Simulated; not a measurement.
Start from HfN in the rock salt structure (space group Fm-3m, No. 225; a = 4.548 Å; relaxed with 0.1 eV smearing). Axes: x, y, z lie along the cube axes.

The values are results of PBE, spin-orbit coupling left out, not measurements.

A first run, uniaxial strain ε_yy = +1.82 %, gives secant values C11 ≈ 510 GPa and C12 ≈ 110 GPa from its stress. A second run applies uniaxial stress, 2 GPa tension along x.

Task: What does linear elasticity predict for Young's modulus in the second run, and what does the run give?

Result: Linear elasticity: (C11 − C12)(C11 + 2 C12)/(C11 + C12) = 470 GPa. The run gives 520 GPa; any difference comes from nonlinear terms at these strains and numerical noise.

Stability under load was not tested beyond the relaxation. The final runs are not spin-polarised.
